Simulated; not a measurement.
Start of a relaxation of In(As,Sb) alloy cell In2AsSb (zinc blende start), prepared with a machine-learned potential:

```
CELL_PARAMETERS angstrom
      0.00012     6.40901     6.40879
      6.40892     0.00000     6.40892
      6.40879     6.40901     0.00012
ATOMIC_POSITIONS crystal
  In 0.99261 0.99538 0.99261
  In 0.98712 0.01575 0.51300
  In 0.00798 0.50508 0.00798
  In 0.01300 0.48413 0.48712
  In 0.51300 0.01575 0.98712
  In 0.49261 0.01940 0.49261
  In 0.48712 0.48413 0.01300
  In 0.50798 0.47897 0.50798
  Sb 0.12502 0.11833 0.12502
  As 0.12783 0.12217 0.62783
  As 0.12524 0.63219 0.12524
  Sb 0.12120 0.62880 0.62120
  As 0.62783 0.12217 0.12783
  As 0.62524 0.11733 0.62524
  Sb 0.62120 0.62880 0.12120
  Sb 0.62502 0.63164 0.62502
```

These are PBE (plane waves to 420 eV, PAW) values and carry that method's errors. Scalar-relativistic, without spin–orbit coupling. Its k-point mesh 4×4×4, Fermi–Dirac width 0.01 eV.

Held fixed: nothing of the cell; free forces relaxed under 0.03 eV/Å.

Q: What does it relax into, and how much energy is released?

A: The energy falls by 0.195 eV, and the end has space group Ima2, which the start had and the run cannot lower.

```
CELL_PARAMETERS angstrom
      0.00436     6.41526     6.41622
      6.42057     0.00000     6.42057
      6.41622     6.41526     0.00436
ATOMIC_POSITIONS crystal
  In 0.99558 0.99819 0.99558
  In 0.99173 0.00937 0.50838
  In 0.00489 0.50500 0.00489
  In 0.00838 0.49053 0.49173
  In 0.50838 0.00937 0.99173
  In 0.49558 0.01064 0.49558
  In 0.49173 0.49053 0.00838
  In 0.50489 0.48522 0.50489
  Sb 0.12508 0.12538 0.12508
  As 0.12497 0.12503 0.62497
  As 0.12507 0.62666 0.12507
  Sb 0.12430 0.62570 0.62430
  As 0.62497 0.12503 0.12497
  As 0.62507 0.12320 0.62507
  Sb 0.62430 0.62570 0.12430
  Sb 0.62508 0.62446 0.62508
```
